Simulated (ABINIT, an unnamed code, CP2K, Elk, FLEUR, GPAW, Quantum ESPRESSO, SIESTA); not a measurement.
## Code comparison for TlCl (Pm-3m, 2 atoms in the cell)

Self-consistent single point.

```
TlCl
1.0
    3.84000     0.00000     0.00000
    0.00000     3.84000     0.00000
    0.00000     0.00000     3.84000
Tl Cl
1 1
Direct
  0.00000   0.00000   0.00000
  0.50000   0.50000   0.50000
```

All programs got the same cell, k-point mesh and kind of occupations (in the unnamed code's words: kpoints.mp_grid.grid = 7 7 7; scf.occupations.method = fermi_dirac; scf.occupations.width = 0.0015 Ry); potentials, basis and cutoffs are each program's usual ones.

| code | model | pressure (GPa) | gap on the mesh (eV) | k-points | cutoff |
|---|---|---|---|---|---|
| Elk | PBE, all-electron FP-LAPW, Elk's shipped species files, APW+lo basis with extra local orbitals | – | 2.513 | 20 | rgkmax 8 |
| Quantum ESPRESSO | PBE, PSlibrary PAW (PBE) pseudopotentials | 0.90 | 2.550 | 20 | 50 Ry |
| unnamed code | PBE, default PAW files | 1.13 | 2.543 | 20 | 30.9 Ry |
| FLEUR | PBE, all-electron FLAPW (FLEUR), scalar-relativistic valence | – | 2.610 | 20 | Kmax 3.8 1/bohr |
| ABINIT | PBE, norm-conserving pseudopotentials (PseudoDojo nc-sr-05 PBE standard) | 1.07 | 2.549 | 20 | 30 Ha |
| GPAW | PBE, GPAW PAW datasets PBE (gpaw-data 1.0.1) | 0.93 | 2.500 | 20 | 550 eV |
| CP2K | PBE, GPW, DZVP-MOLOPT-SR-GTH basis, GTH-PBE potentials (GTH_POTENTIALS) | 1.37 | 2.500 | 172 | grid 500 Ry |
| SIESTA | GGA PBE, numerical atomic orbitals DZP, PseudoDojo PBE standard norm-conserving potentials (rewritten from UPF to PSML) | 0.69 | 2.556 | 172 | grid 300 Ry |

A dash marks a value that a program does not give, or that is left out as unsure.

Gaps are read on the mesh. Another mesh or the band path gives a smaller gap, so these values are not converged in the mesh.

The spread over the programs that give each value: pressure within 0.68 GPa; gap on the mesh within 0.110 eV.

The starting cell has typed, rounded lattice constants, without a prior relaxation at this level. On the unnamed code's run: Spin-orbit coupling is off. Another mesh or the band path of this cell gives a smaller gap, so this value is not converged in the mesh.

**Question.** Why do the programs differ, and what cannot be compared?

**Answer.** Differences of this kind can come from the potentials, where these differ, and from what each basis and cutoff leave unconverged. The zero of total energies and Fermi levels follows the potentials and each program's conventions, so they are not compared here. CP2K and SIESTA use small atom-centred bases, whose incompleteness enters pressures, forces and empty levels differently from a plane-wave cutoff. Elk and FLEUR treat all electrons, but the usual bases taken here (sphere radii, linearisation, local orbitals, empty states) were not tested for convergence, so the values are no reference for the others. The unnamed code's pressure is given at a fixed set of plane waves, as the other plane-wave codes print theirs. The unnamed code's smearing width was typed in Ry to four decimals, so it matches the others to a few per cent. The programs reduce the same mesh by symmetry to different extents, which changes the work and not the result.

The unnamed code is a first-principles code.

Keys are those of the unnamed code.
